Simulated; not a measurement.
Step 2 of the relaxation of F interstitial in fcc Pd, charge 0: positions (Å) and forces (eV/Å). Computed with PBE, PAW (plane waves to 420 eV). 6×6×6 shifted k-points, no spin polarisation. The relaxation began from host sites. No random moves were made, so the site's symmetry is held. Other starts of this defect can end lower.

```
33
Lattice="7.8874 0.0000 0.0000 0.0000 7.8874 0.0000 0.0000 0.0000 7.8874" Properties=species:S:1:pos:R:3:forces:R:3 pbc="T T T"
Pd    -0.0147    -0.0147    -0.0313    0.0799    0.0799    0.2185
Pd    -0.1033     2.0751     1.8686   -2.3222    2.3222   -2.3222
Pd     2.0751    -0.1033     1.8686    2.3222   -2.3222   -2.3222
Pd     1.9865     1.9865    -0.0313   -0.0799   -0.0799    0.2185
Pd    -0.1033    -0.1033     4.0470   -2.3222   -2.3222    2.3222
Pd    -0.0147     1.9865     5.9468    0.0799   -0.0799   -0.2185
Pd     1.9865    -0.0147     5.9468   -0.0799    0.0799   -0.2185
Pd     2.0751     2.0751     4.0470    2.3222    2.3222    2.3222
Pd    -0.0102     3.9619    -0.0183    0.0061    0.1282   -0.1282
Pd    -0.0147     5.8843     1.9571    0.0799    0.2185    0.0799
Pd     1.9865     3.9750     1.9571   -0.0799   -0.2185    0.0799
Pd     1.9821     5.8973    -0.0183   -0.0061   -0.1282   -0.1282
Pd    -0.0147     3.9750     3.9584    0.0799   -0.2185   -0.0799
Pd    -0.0102     5.8973     5.9338    0.0061   -0.1282    0.1282
Pd     1.9821     3.9619     5.9338   -0.0061    0.1282    0.1282
Pd     1.9865     5.8843     3.9584   -0.0799    0.2185   -0.0799
Pd     3.9619    -0.0102    -0.0183    0.1282    0.0061   -0.1282
Pd     3.9750     1.9865     1.9571   -0.2185   -0.0799    0.0799
Pd     5.8843    -0.0147     1.9571    0.2185    0.0799    0.0799
Pd     5.8973     1.9821    -0.0183   -0.1282   -0.0061   -0.1282
Pd     3.9750    -0.0147     3.9584   -0.2185    0.0799   -0.0799
Pd     3.9619     1.9821     5.9338    0.1282   -0.0061    0.1282
Pd     5.8973    -0.0102     5.9338   -0.1282    0.0061    0.1282
Pd     5.8843     1.9865     3.9584    0.2185   -0.0799   -0.0799
Pd     3.9474     3.9474    -0.0037    0.0118    0.0118   -0.0118
Pd     3.9619     5.8973     1.9616    0.1282   -0.1282    0.0061
Pd     5.8973     3.9619     1.9616   -0.1282    0.1282    0.0061
Pd     5.9118     5.9118    -0.0037   -0.0118   -0.0118   -0.0118
Pd     3.9619     3.9619     3.9539    0.1282    0.1282   -0.0061
Pd     3.9474     5.9118     5.9193    0.0118   -0.0118    0.0118
Pd     5.9118     3.9474     5.9193   -0.0118    0.0118    0.0118
Pd     5.8973     5.8973     3.9539   -0.1282   -0.1282   -0.0061
F      0.9859     0.9859     2.9578    0.0000    0.0000    0.0000
```

The cell's energy here lies 1.39 eV above the relaxed end, reached after 6 steps.
